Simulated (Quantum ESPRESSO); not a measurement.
Input and output of a self-consistent single point for HfGeTe (P4/nmm, 6 atoms in the cell) (Quantum ESPRESSO).

Method: PBEsol, PSlibrary ultrasoft (PBE) pseudopotentials (plane waves; Quantum ESPRESSO).

The change in words: from a (001) slab with vacuum (the reference) to the bulk crystal; K_POINTS: automatic 4 4 1 0 0 0 → automatic 12 12 5 0 0 0. Reference geometry:
```
HfGeTe
1.0
    3.74425     0.00000     0.00000
    0.00000     3.74425     0.00000
    0.00000     0.00000    20.91520
Hf Ge Te
2 2 2
Direct
  0.00000   0.50000   0.39861
  0.50000   0.00000   0.60139
  0.00000   0.00000   0.50000
  0.50000   0.50000   0.50000
  0.50000   0.00000   0.33469
  0.00000   0.50000   0.66531
```

Reference input (self-consistent single point, DFT, PBEsol, plane waves, PSlibrary ultrasoft (PBE) pseudopotentials): ecutwfc = 55 Ry; ecutrho = 330 Ry; occupations = smearing; smearing = gauss; degauss = 0.0073499 Ry; input_dft = pbesol; mixing_mode = local-TF; K_POINTS = automatic 4 4 1 0 0 0; conv_thr = 1e-09 Ry; mixing_beta = 0.3. This run's input differs from it in these lines:

```diff
@@ -12,3 +12,3 @@
    celldm(1) = 7.0756051524
-   celldm(3) = 5.585954352929
+   celldm(3) = 2.717611729348
    nat = 6
@@ -32,10 +32,10 @@
 ATOMIC_POSITIONS crystal
-Hf    0.0000000000    0.5000000000    0.3986070000
-Hf    0.5000000000    0.0000000000    0.6013930000
-Ge    0.0000000000    0.0000000000    0.5000000000
-Ge    0.5000000000    0.5000000000    0.5000000000
-Te    0.5000000000    0.0000000000    0.3346850000
-Te    0.0000000000    0.5000000000    0.6653150000
+Hf    0.0000000000    0.5000000000    0.7915900000
+Hf    0.5000000000    0.0000000000    0.2084100000
+Ge    0.0000000000    0.0000000000    0.0000000000
+Ge    0.5000000000    0.5000000000    0.0000000000
+Te    0.5000000000    0.0000000000    0.6602000000
+Te    0.0000000000    0.5000000000    0.3398000000
 K_POINTS automatic
-4 4 1  0 0 0
+12 12 5  0 0 0
```

The program printed (abridged):

```
     Self-consistent Calculation

     iteration #  1     ecut=    55.00 Ry     beta= 0.30

---- Real-time Memory Report at c_bands before calling an iterative solver
           358 MiB given to the printing process from OS
           297 MiB allocation reported by mallinfo(arena+hblkhd)
------------------

     Threshold (ethr) on eigenvalues was too large:
     Diagonalizing with lowered threshold

---- Real-time Memory Report at c_bands before calling an iterative solver
           594 MiB given to the printing process from OS
           320 MiB allocation reported by mallinfo(arena+hblkhd)
------------------

   [... lines left out ...]

---- Real-time Memory Report at c_bands before calling an iterative solver
           623 MiB given to the printing process from OS
           349 MiB allocation reported by mallinfo(arena+hblkhd)
------------------

     total energy              =    -329.60418100 Ry
     estimated scf accuracy    <          2.4E-09 Ry

     iteration # 20     ecut=    55.00 Ry     beta= 0.30

---- Real-time Memory Report at c_bands before calling an iterative solver
           623 MiB given to the printing process from OS
           349 MiB allocation reported by mallinfo(arena+hblkhd)
------------------
     End of self-consistent calculation

     the Fermi energy is     9.4588 ev

!    total energy              =    -329.60418100 Ry
     estimated scf accuracy    <          2.9E-11 Ry
     smearing contrib. (-TS)   =      -0.00045387 Ry
     internal energy E=F+TS    =    -329.60372713 Ry

     convergence has been achieved in  20 iterations

     Forces acting on atoms (cartesian axes, Ry/au):

     atom    1 type  1   force =     0.00000000    0.00000000   -0.00554590
     atom    2 type  1   force =     0.00000000    0.00000000    0.00554590
     atom    3 type  2   force =     0.00000000    0.00000000    0.00000000
     atom    4 type  2   force =     0.00000000    0.00000000    0.00000000
     atom    5 type  3   force =     0.00000000    0.00000000    0.00610553
     atom    6 type  3   force =     0.00000000    0.00000000   -0.00610553

     Total force =     0.011665     Total SCF correction =     0.000014

          total   stress  (Ry/bohr**3)                   (kbar)     P=      -28.77
  -0.00021400   0.00000000   0.00000000          -31.48        0.00        0.00
   0.00000000  -0.00021400   0.00000000            0.00      -31.48        0.00
   0.00000000   0.00000000  -0.00015869            0.00        0.00      -23.34

   JOB DONE.
```

The run converged in 20 iterations. Against the reference run the free energy goes down by 32.3 meV/atom and the largest force goes from 0.171 to 0.157 eV/Å. Both differences mix the step from slab to bulk with that from a coarse to a dense in-plane k-mesh, so the energy isn't a converged surface or interlayer binding energy. The full log also holds: “c_bands:  1 eigenvalues not converged”.

The starting cell comes from a database of computed structures (which also holds hypothetical and non-ambient phases and stackings), without a prior relaxation at this level. Its lattice was rescaled by up to half a per cent. Spin-orbit coupling is off.

Cost on one core of a shared machine: roughly 9 min.
